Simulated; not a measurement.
A calculation on CdSe (Fm-3m, No. 225, 2 atoms in the cell; start mp-1055; rocksalt, the high-pressure phase, here at zero pressure; the ambient phase is wurtzite) returned lattice constant a 5.737 Å, cohesive energy 2.17 eV/atom.

### Question
Which level of theory produced these numbers?
A. r²SCAN+rVV10
B. r²SCAN
C. LDA
D. PBE

### Answer
D, PBE

The others give: r²SCAN+rVV10 5.655 Å, 2.68 eV/atom; r²SCAN 5.686 Å, 2.46 eV/atom; LDA 5.564 Å, 2.99 eV/atom.

Unless a cell is named, each level is at its own relaxed cell (LDA 21.53, PBE 23.61, r²SCAN 22.98, r²SCAN+rVV10 22.61 Å³/atom).

Caveats: the relaxation could not lower the start's symmetry, so the cell can be a saddle point above a distorted one (r²SCAN+rVV10, r²SCAN, LDA, PBE). The program's density-functional and Hartree–Fock values are scalar-relativistic unless marked +SOC, with PAW data made under PBE.

A start named mp-… is a Materials Project structure, which need not be a measured phase.
